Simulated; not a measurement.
Cells marked so need not be the phases stable at ambient conditions, and some may be hypothetical.

The gap is the functional's own. No spin-orbit coupling. Mid-gap values are interpolated on the energy grid.

A. Cs2Pt (P6_3/mmc, not sure to be the ambient phase, 6 atoms a cell, 38.4 Å³ an atom), along the normal of (001)
B. SrTiO3 (I4/mcm, not sure to be the ambient phase, 10 atoms a cell, 12.0 Å³ an atom), along the normal of (001)
C. RbSrCO3F (P-6m2, not sure to be the ambient phase, 7 atoms a cell, 17.4 Å³ an atom, -3 GPa at this level), along the normal of (100)

Question: Put the candidates in order of mid-gap decay constant of the slowest evanescent state, highest first, for the program with r2SCAN.

Answer: C (0.47 1/Å), B (0.26 1/Å), A (0.22 1/Å)
